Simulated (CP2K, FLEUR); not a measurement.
A CP2K input for a self-consistent single point of the (001) slab of Y (cut from a parent of space group no. 194; 4 atoms in the cell) (DFT PBE, GPW, DZVP-MOLOPT-PBE-GTH basis, GTH-PBE potentials (POTENTIAL_UZH)):

```
&GLOBAL
  PROJECT bulk
  RUN_TYPE ENERGY_FORCE
  PRINT_LEVEL MEDIUM
&END GLOBAL
&FORCE_EVAL
  METHOD Quickstep
  STRESS_TENSOR ANALYTICAL
  &DFT
    BASIS_SET_FILE_NAME BASIS_MOLOPT_UZH
    POTENTIAL_FILE_NAME POTENTIAL_UZH
    &QS
      METHOD GPW
      EPS_DEFAULT 1E-10
    &END QS
    &MGRID
      CUTOFF 500
      REL_CUTOFF 50
      NGRIDS 5
    &END MGRID
    &SCF
      SCF_GUESS ATOMIC
      EPS_SCF 1E-7
      MAX_SCF 100
      ADDED_MOS 8
      &DIAGONALIZATION
        ALGORITHM STANDARD
      &END DIAGONALIZATION
      &MIXING
        METHOD BROYDEN_MIXING
        ALPHA 0.2
        NBUFFER 12
        BETA 1
      &END MIXING
      &SMEAR ON
        METHOD GAUSSIAN
        SIGMA [eV] 0.2
      &END SMEAR
    &END SCF
    &KPOINTS
      SCHEME MONKHORST-PACK 10 10 1
      GAMMA_CENTERED T
    &END KPOINTS
    &XC
      &XC_FUNCTIONAL PBE
      &END XC_FUNCTIONAL
    &END XC
    &PRINT
      &MO
        EIGENVALUES T
        OCCUPATION_NUMBERS T
        NDIGITS 8
        FILENAME mo
        &EACH
          QS_SCF 0
        &END EACH
        ADD_LAST NUMERIC
      &END MO
      &MULLIKEN ON
      &END MULLIKEN
    &END PRINT
  &END DFT
  &SUBSYS
    &CELL
      ABC 3.63751700 3.63751714 24.73850000
      ALPHA_BETA_GAMMA 90.00000000 90.00000000 120.00000783
      PERIODIC XYZ
    &END CELL
    &COORD
      SCALED
      Y        0.00000000     0.00000000     0.67661700
      Y        0.00000000     0.00000000     0.44112600
      Y        0.33333300     0.66666700     0.32338300
      Y        0.66666700     0.33333300     0.55887400
    &END COORD
    &KIND Y
      BASIS_SET DZVP-MOLOPT-PBE-GTH-q11
      POTENTIAL GTH-PBE-q11
    &END KIND
  &END SUBSYS
  &PRINT
    &FORCES ON
    &END FORCES
    &STRESS_TENSOR ON
    &END STRESS_TENSOR
  &END PRINT
&END FORCE_EVAL
```

**Question.** Give the FLEUR input for the same structure, mesh, smearing and functional.

**Answer.** This is the input that was run; spellings and numerical settings could be chosen otherwise.

Input of the input generator:

```
Y slab
&input film=t /
6.8739107633 0.0000005050 0.0000000000
-3.4369558190 5.9529810918 0.0000000000
0.0000000000 0.0000000000 25.5133326397 22.5133326397
1.0
1.0 1.0 1.0

4
39 0.0000000000 0.0000000000 8.2566663199
39 0.0000000000 0.0000000000 -2.7523000216
39 0.3333333333 0.6666666667 -8.2566663199
39 0.6666666667 0.3333333333 2.7523000216

&comp jspins=1 /
&kpt div1=10 div2=10 div3=1 gamma=t /
&end /
```

```xml
<?xml version="1.0" encoding="UTF-8" standalone="no"?>
<fleurInput fleurInputVersion="0.39">
   <comment>
      Y slab                                                                                              
   </comment>
   <calculationSetup>
      <cutoffs Kmax="3.8" Gmax="13.3" GmaxXC="13.3" numbands="0"/>
      <scfLoop itmax="100" minDistance="0.00001" maxIterBroyd="40" imix="Anderson" alpha="0.05" precondParam="0.8" spinf="2.0"/>
      <coreElectrons ctail="T" frcor="F" kcrel="0" coretail_lmax="0"/>
      <xcFunctional name="pbe" relativisticCorrections="F"/>
      <magnetism jspins="1"/>
      <soc l_soc="F" theta="0.0" phi="0.0" spav="F"/>
      <expertModes spex="0" secvar="F"/>
      <geometryOptimization l_f="T" forcealpha="1.0" forcemix="BFGS" epsdisp="0.00001" epsforce="0.00001"/>
      <ldaU l_linMix="F" mixParam="0.05" spinf="1.0"/>
   </calculationSetup>
   <cell>
      <bzIntegration valenceElectrons="44.0" mode="gauss" fermiSmearingEnergy="0.00734986">
         <kPointListSelection listName="default-1"/>
         <!-- k-points included here -->
         <xi:include xmlns:xi="http://www.w3.org/2001/XInclude" href="kpts.xml"> </xi:include>
      </bzIntegration>
      <!-- symmetry operations included here -->
      <xi:include xmlns:xi="http://www.w3.org/2001/XInclude" href="sym.xml"> </xi:include>
      <filmLattice scale="1.0" dVac="22.3100" dTilda="24.8100">
         <bravaisMatrixFilm>
            <row-1>    6.8739107632999996     0.0000005050000000</row-1>
            <row-2>   -3.4369558190000000     5.9529810917999999</row-2>
         </bravaisMatrixFilm>
         <vacuumEnergyParameters vacuum="1" spinUp="-.25" spinDown="-.25"/>
         <vacuumEnergyParameters vacuum="2" spinUp="-.25" spinDown="-.25"/>
      </filmLattice>
   </cell>
   <atomSpecies>
      <species name="Yttrium (Y)" element="Y" atomicNumber="39">
         <mtSphere radius="2.68" gridPoints="925" logIncrement="0.014"/>
         <atomicCutoffs lmax="10" lnonsphr="8"/>
         <electronConfig flipSpins="F">
            <coreConfig>(1s1/2) (2s1/2) (2p1/2) (2p3/2) (3s1/2) (3p1/2) (3p3/2) (3d3/2) (3d5/2)</coreConfig>
            <valenceConfig>(4s1/2) (4p1/2) (4p3/2) (5s1/2) (4d3/2) (4d5/2)</valenceConfig>
            <stateOccupation state="(4d3/2)" spinUp="0.2" spinDown="0.2"/>
            <stateOccupation state="(4d5/2)" spinUp="0.3" spinDown="0.3"/>
         </electronConfig>
         <energyParameters s="5" p="5" d="4" f="4"/>
         <lo type="SCLO" l="0" n="4" eDeriv="0"/>
         <lo type="SCLO" l="1" n="4" eDeriv="0"/>
      </species>
   </atomSpecies>
   <atomGroups>
      <atomGroup species="Yttrium (Y)">
         <filmPos label="                   1">.0000000000 .0000000000 8.2566663199</filmPos>
         <force calculate="T" relaxXYZ="TTT"/>
      </atomGroup>
      <atomGroup species="Yttrium (Y)">
         <filmPos label="                   2">.0000000000 .0000000000 -2.7523000216</filmPos>
         <force calculate="T" relaxXYZ="TTT"/>
      </atomGroup>
      <atomGroup species="Yttrium (Y)">
         <filmPos label="                   3">1.000/3.000 -1.000/3.000 -8.2566663199</filmPos>
         <force calculate="T" relaxXYZ="TTT"/>
      </atomGroup>
      <atomGroup species="Yttrium (Y)">
         <filmPos label="                   4">-1.000/3.000 1.000/3.000 2.7523000216</filmPos>
         <force calculate="T" relaxXYZ="TTT"/>
      </atomGroup>
   </atomGroups>
   <output dos="F" band="F" slice="F">
      <checks vchk="F" cdinf="F"/>
      <bandDOS minEnergy="-.5*Htr" maxEnergy="0.5*Htr" sigma="0.015" storeEVData="T"/>
      <vacuumDOS vacdos="F" integ="F" star="F" nstars="0" locx1="0.0" locy1="0.0" locx2="0.0" locy2="0.0" nstm="0" tworkf="0.0"/>
      <unfoldingBand unfoldBand="F" supercellX="1" supercellY="1" supercellZ="1"/>
      <plotting iplot="0" polar="F">
         <plot TwoD="T" vec1="  1.0  0.0  0.0" vec2="  0.0  1.0  0.0" vec3="  0.0  0.0  1.0" zero="  0.0  0.0 -0.5" file="plot"/>
      </plotting>
      <chargeDensitySlicing numkpt="0" minEigenval="0.0" maxEigenval="0.0" nnne="0" pallst="F"/>
      <specialOutput eonly="F"/>
      <magneticCircularDichroism mcd="F" energyLo="-10.0" energyUp="0.0"/>
   </output>
  <!-- We include the file relax.xml here to enable relaxations (see documentation) -->
  <xi:include xmlns:xi="http://www.w3.org/2001/XInclude" href="relax.xml"> <xi:fallback/> </xi:include>
</fleurInput>
```

Basis, cutoffs, solver keys and any potentials are the target program's own. This input uses DFT, PBE, all-electron FLAPW (FLEUR, film geometry), scalar-relativistic valence.

The starting cell was generated: these elements placed on a structure prototype, without a prior relaxation; it need not be a known phase or ordering of this composition. The slab is cut from that crystal, and its faces are unrelaxed. Its lattice was rescaled in the plane by a random factor within 2.5 % of one.
